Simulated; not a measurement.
**How the cohesive energy of MoTe (model structure, Fm-3m, No. 225, 2 atoms in the cell) moves with the method**

No measured value is used here.

| level (code) | value (eV/atom) | cell (Å³/atom) |
|---|---|---|
| LDA | 4.82 | 20.31 |
| PBE | 3.46 | 21.59 |
| PBE-D3(BJ) | 4.07 | 20.76 |
| r²SCAN | 3.02 | 21.39 |
| r²SCAN+rVV10 | 3.34 | 21.14 |

Free atoms are spin-polarised, in the lowest state found; at levels without +SOC their spin–orbit coupling is left out.  Density-functional levels without +SOC have no spin–orbit coupling, which shifts binding energies of heavy elements. LDA, PBE, PBE-D3(BJ), r²SCAN, r²SCAN+rVV10: the run has no spin polarisation, so it can have missed a magnetic state. Each level is taken at its own relaxed cell. The PBE-D3(BJ) run warned that an interatomic distance lies near a switch of the dispersion term, which can move that cell. Cutoffs differ between the levels. The program's density-functional and Hartree–Fock values are scalar-relativistic unless marked +SOC, with PAW data made under PBE.

A model structure was made by putting elements into a prototype or built by hand; it is no filed structure, need not be a known phase, and can be a saddle point held by its symmetry.

The program is a quantum-chemistry and plane-wave code.
